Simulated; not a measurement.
Step 1 of the relaxation of Nb vacancy + H interstitial in bcc Nb, charge 0: positions (Å) and forces (eV/Å). These are PBE, PAW (plane waves to 420 eV) values and carry that method's errors. 4×4×4 shifted k-points, no spin polarisation. The relaxation began from host sites. No random moves were made, so the site's symmetry is held. Other starts of this defect can end lower.

```
54
Lattice="9.9327 0.0000 0.0000 0.0000 9.9327 0.0000 0.0000 0.0000 9.9327" Properties=species:S:1:pos:R:3:forces:R:3 pbc="T T T"
Nb     1.6554     1.6554     1.6554   -0.3003   -0.2750   -0.2750
Nb     0.0000     0.0000     3.3109   -0.0212    0.0000    0.1875
Nb     1.6554     1.6554     4.9663    0.0028    0.0354    0.0000
Nb     0.0000     0.0000     6.6218   -0.0212    0.0000   -0.1875
Nb     1.6554     1.6554     8.2772   -0.3003   -0.2750    0.2750
Nb     0.0000     3.3109     0.0000   -0.0212    0.1875    0.0000
Nb     1.6554     4.9663     1.6554    0.0028    0.0000    0.0354
Nb     0.0000     3.3109     3.3109    0.0097   -0.0822   -0.0822
Nb     1.6554     4.9663     4.9663    0.0393    0.0000    0.0000
Nb     0.0000     3.3109     6.6218    0.0097   -0.0822    0.0822
Nb     1.6554     4.9663     8.2772    0.0028    0.0000   -0.0354
Nb     0.0000     6.6218     0.0000   -0.0212   -0.1875    0.0000
Nb     1.6554     8.2772     1.6554   -0.3003    0.2750   -0.2750
Nb     0.0000     6.6218     3.3109    0.0097    0.0822   -0.0822
Nb     1.6554     8.2772     4.9663    0.0028   -0.0354    0.0000
Nb     0.0000     6.6218     6.6218    0.0097    0.0822    0.0822
Nb     1.6554     8.2772     8.2772   -0.3003    0.2750    0.2750
Nb     3.3109     0.0000     0.0000   -0.1615    0.0000    0.0000
Nb     4.9663     1.6554     1.6554    0.0869    0.0007    0.0007
Nb     3.3109     0.0000     3.3109   -0.0796    0.0000   -0.0515
Nb     4.9663     1.6554     4.9663    0.0109   -0.0254    0.0000
Nb     3.3109     0.0000     6.6218   -0.0796    0.0000    0.0515
Nb     4.9663     1.6554     8.2772    0.0869    0.0007   -0.0007
Nb     3.3109     3.3109     0.0000   -0.0796   -0.0515    0.0000
Nb     4.9663     4.9663     1.6554    0.0109    0.0000   -0.0254
Nb     3.3109     3.3109     3.3109   -0.0241    0.0357    0.0357
Nb     4.9663     4.9663     4.9663   -0.0012    0.0000    0.0000
Nb     3.3109     3.3109     6.6218   -0.0241    0.0357   -0.0357
Nb     4.9663     4.9663     8.2772    0.0109    0.0000    0.0254
Nb     3.3109     6.6218     0.0000   -0.0796    0.0515    0.0000
Nb     4.9663     8.2772     1.6554    0.0869   -0.0007    0.0007
Nb     3.3109     6.6218     3.3109   -0.0241   -0.0357    0.0357
Nb     4.9663     8.2772     4.9663    0.0109    0.0254    0.0000
Nb     3.3109     6.6218     6.6218   -0.0241   -0.0357   -0.0357
Nb     4.9663     8.2772     8.2772    0.0869   -0.0007   -0.0007
Nb     6.6218     0.0000     0.0000   -0.0959    0.0000    0.0000
Nb     8.2772     1.6554     1.6554    0.1248   -0.1249   -0.1249
Nb     6.6218     0.0000     3.3109    0.0997    0.0000   -0.0799
Nb     8.2772     1.6554     4.9663   -0.0144    0.0029    0.0000
Nb     6.6218     0.0000     6.6218    0.0997    0.0000    0.0799
Nb     8.2772     1.6554     8.2772    0.1248   -0.1249    0.1249
Nb     6.6218     3.3109     0.0000    0.0997   -0.0799    0.0000
Nb     8.2772     4.9663     1.6554   -0.0144    0.0000    0.0029
Nb     6.6218     3.3109     3.3109   -0.0082   -0.0120   -0.0120
Nb     8.2772     4.9663     4.9663   -0.0093    0.0000    0.0000
Nb     6.6218     3.3109     6.6218   -0.0082   -0.0120    0.0120
Nb     8.2772     4.9663     8.2772   -0.0144    0.0000   -0.0029
Nb     6.6218     6.6218     0.0000    0.0997    0.0799    0.0000
Nb     8.2772     8.2772     1.6554    0.1248    0.1249   -0.1249
Nb     6.6218     6.6218     3.3109   -0.0082    0.0120   -0.0120
Nb     8.2772     8.2772     4.9663   -0.0144   -0.0029    0.0000
Nb     6.6218     6.6218     6.6218   -0.0082    0.0120    0.0120
Nb     8.2772     8.2772     8.2772    0.1248    0.1249    0.1249
H      1.2416     0.0000     0.0000    0.6810    0.0000    0.0000
```

The cell's energy here lies 0.24 eV above the relaxed end, reached after 6 steps.
